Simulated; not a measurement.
HgS, response to strain

The parent structure is HgS (space group P3_221, No. 154; a = 4.467 Å, c = 9.759 Å; made of chains). Axes: x lies along a and z along c of the hexagonal cell.

Strains are applied to the cell and any free atomic positions relax.

Level of theory: plane-wave PAW DFT at the PBE level (unnamed code 420 eV), spin-orbit coupling left out, earlier PAW set.

Candidates:
(a) isotropic strain −3.81 %
(b) strain tensor (xx, yy, zz, yz, xz, xy) = (−1.20, +0.32, +3.34, −0.92, −0.26, −0.44) %
(c) isotropic strain −0.56 %

Problem. Order them by largest internal atomic displacement, lowest first.

Solution. (c) isotropic strain −0.56 % (0.024 Å), (b) strain tensor (xx, yy, zz, yz, xz, xy) = (−1.20, +0.32, +3.34, −0.92, −0.26, −0.44) % (0.066 Å), (a) isotropic strain −3.81 % (0.173 Å)

Whether these cells are dynamically stable was not tested. No dispersion term is included, though the crystal is made of layers, chains or molecules, so its spacings can come out too wide.
